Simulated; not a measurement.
Starting geometry of a relaxation of a model of amorphous Si₃₆P₈O₉₂, as a machine-learned potential (CHGNet) and a short ab initio anneal left it, thermal displacements included (the thermostat lags, so the frame can be far hotter than the set 300 K). It is a model cell: composition and starting density were chosen by hand, and all elements were melted together.

```
O23P2Si9
1.0
   12.42496     0.00000     0.00000
    0.00000    12.42496     0.00000
    0.00000     0.00000    12.42496
Si P O
36 8 92
Direct
  0.40281   0.34211   0.15037
  0.32116   0.47686   0.33730
  0.45027   0.68611   0.34666
  0.33783   0.72586   0.04073
  0.04074   0.02001   0.93412
  0.44686   0.92406   0.42875
  0.20089   0.69591   0.83046
  0.00845   0.55093   0.81979
  0.32735   0.33238   0.75600
  0.49503   0.53012   0.07046
  0.62879   0.38507   0.19748
  0.02291   0.94753   0.16949
  0.90098   0.02326   0.73160
  0.84353   0.36956   0.05621
  0.28823   0.32388   0.53595
  0.59059   0.74213   0.77034
  0.69240   0.69390   0.30051
  0.87314   0.81337   0.66564
  0.05599   0.30009   0.12901
  0.48182   0.72833   0.56485
  0.95443   0.69011   0.49828
  0.02671   0.52429   0.05980
  0.80433   0.70650   0.87402
  0.80513   0.82714   0.10795
  0.71895   0.31464   0.84144
  0.37084   0.97929   0.97651
  0.14576   0.71191   0.16066
  0.26064   0.16568   0.09889
  0.11975   0.13677   0.28592
  0.52224   0.45012   0.83618
  0.10071   0.34499   0.69839
  0.60098   0.10981   0.95003
  0.77543   0.85184   0.46124
  0.40747   0.64066   0.75624
  0.20798   0.91162   0.81221
  0.66571   0.05670   0.38298
  0.88179   0.23944   0.65563
  0.18691   0.13384   0.77972
  0.32304   0.13371   0.40862
  0.79351   0.52226   0.45379
  0.16769   0.64441   0.39389
  0.73839   0.28603   0.37895
  0.64930   0.99074   0.76965
  0.62888   0.00118   0.14706
  0.27194   0.70433   0.15110
  0.56897   0.67930   0.28042
  0.90376   0.48592   0.10059
  0.08087   0.65997   0.81161
  0.82582   0.22376   0.31580
  0.38384   0.15880   0.31010
  0.52524   0.31626   0.16733
  0.27314   0.05716   0.02466
  0.18996   0.52098   0.38812
  0.61408   0.87091   0.75714
  0.14677   0.23730   0.05945
  0.04589   0.50019   0.93492
  0.10161   0.91445   0.88826
  0.36863   0.33499   0.64011
  0.47571   0.05663   0.97250
  0.95323   0.13003   0.66207
  0.42860   0.35882   0.84317
  0.92812   0.03271   0.85944
  0.77821   0.74268   0.21325
  0.76942   0.01587   0.72260
  0.04005   0.02575   0.05923
  0.16331   0.35905   0.58080
  0.67876   0.00382   0.89695
  0.70712   0.91786   0.08956
  0.43485   0.82135   0.35259
  0.32043   0.94877   0.86777
  0.93378   0.70565   0.62614
  0.11579   0.67665   0.28558
  0.90131   0.89720   0.15210
  0.71746   0.55534   0.54050
  0.10744   0.84056   0.14492
  0.44706   0.65572   0.07365
  0.12184   0.19979   0.70677
  0.52108   0.97253   0.16308
  0.82542   0.26233   0.55244
  0.93996   0.28647   0.05724
  0.04915   0.24020   0.24434
  0.30869   0.18200   0.78976
  0.48201   0.53622   0.75167
  0.87830   0.59612   0.85399
  0.68711   0.02922   0.25664
  0.62700   0.38327   0.79638
  0.64858   0.22554   0.90452
  0.38076   0.70036   0.64692
  0.80142   0.76888   0.99535
  0.75165   0.97721   0.44996
  0.89058   0.78848   0.42777
  0.39290   0.45840   0.08696
  0.12674   0.11240   0.88301
  0.22703   0.79385   0.74906
  0.54305   0.01548   0.41699
  0.18584   0.16105   0.38610
  0.94833   0.92354   0.65856
  0.05779   0.47700   0.72968
  0.53610   0.50600   0.95341
  0.19752   0.01498   0.72130
  0.09821   0.43072   0.11630
  0.59436   0.50705   0.15794
  0.35029   0.40623   0.45711
  0.47919   0.72840   0.82852
  0.38888   0.85733   0.03637
  0.46695   0.86352   0.53445
  0.32275   0.19200   0.52134
  0.32484   0.36937   0.25971
  0.84651   0.80358   0.79481
  0.48791   0.62514   0.47752
  0.23390   0.71973   0.96296
  0.36852   0.24061   0.09435
  0.29042   0.59742   0.79654
  0.63084   0.09937   0.06684
  0.58309   0.70875   0.64408
  0.68488   0.68736   0.83317
  0.22555   0.13757   0.22156
  0.75002   0.55995   0.33014
  0.69525   0.77068   0.40756
  0.79894   0.37174   0.93222
  0.91900   0.55876   0.45165
  0.05314   0.01834   0.27257
  0.64401   0.36084   0.33964
  0.39647   0.57588   0.29036
  0.33232   0.00524   0.44088
  0.20957   0.36781   0.79063
  0.96170   0.33304   0.67226
  0.66904   0.18603   0.42966
  0.27191   0.70066   0.41116
  0.57905   0.07378   0.71729
  0.07580   0.64569   0.07871
  0.73428   0.34262   0.13700
  0.76644   0.83254   0.59344
  0.08687   0.67270   0.48490
  0.81904   0.39399   0.43539
  0.78921   0.26373   0.74567
```

Calculation: PBE, scalar-relativistic without spin-orbit coupling (plane waves to 420 eV, PAW). Sampling: the zone centre alone; Fermi-Dirac width 0.02 eV; no spin polarisation. The cell may change its shape at fixed volume.

Cut-offs for bonds: Si-Si 2.60 Å, Si-P 2.55 Å, Si-O 1.90 Å, P-P 2.50 Å, P-O 1.84 Å, O-O 1.58 Å. Two cations that share two anions don't count as bonded, nor two that share one unless they lie closer than Si-Si 2.38 Å, Si-P 2.33 Å, P-P 2.29 Å.

Q: What does the relaxation do?

A: The energy falls by 156 meV/atom in 25 steps, and the largest force component goes from 6.89 to 0.024 eV/Å. Self-consistency was reached. Stress components of up to 1.7 GPa stay. Mean coordination at one set of cut-offs (metal atoms count anions alone where O, N, F or Cl are present): Si 4.00 to 4.00, P 4.00 to 4.00, O 1.91 to 1.91. A later run seeded with moments lost them.

Q: Which 12 atoms move most, and how (Å, apart from the cell's own change and a common shift)?

A: 
```json
[
 {"atom": "O127", "dx": "0.40", "dy": "-0.41", "dz": "1.02"},
 {"atom": "O79", "dx": "0.38", "dy": "0.71", "dz": "0.69"},
 {"atom": "O117", "dx": "-0.14", "dy": "-0.82", "dz": "-0.55"},
 {"atom": "O110", "dx": "0.49", "dy": "0.79", "dz": "-0.10"},
 {"atom": "O96", "dx": "-0.16", "dy": "-0.90", "dz": "-0.11"},
 {"atom": "O107", "dx": "-0.72", "dy": "0.34", "dz": "-0.41"},
 {"atom": "O49", "dx": "0.21", "dy": "0.73", "dz": "-0.31"},
 {"atom": "O53", "dx": "0.12", "dy": "0.38", "dz": "-0.66"},
 {"atom": "O54", "dx": "0.05", "dy": "0.04", "dz": "0.76"},
 {"atom": "O135", "dx": "-0.74", "dy": "0.00", "dz": "0.10"},
 {"atom": "O112", "dx": "-0.64", "dy": "0.19", "dz": "0.19"},
 {"atom": "O72", "dx": "-0.05", "dy": "0.65", "dz": "0.07"}
]
```
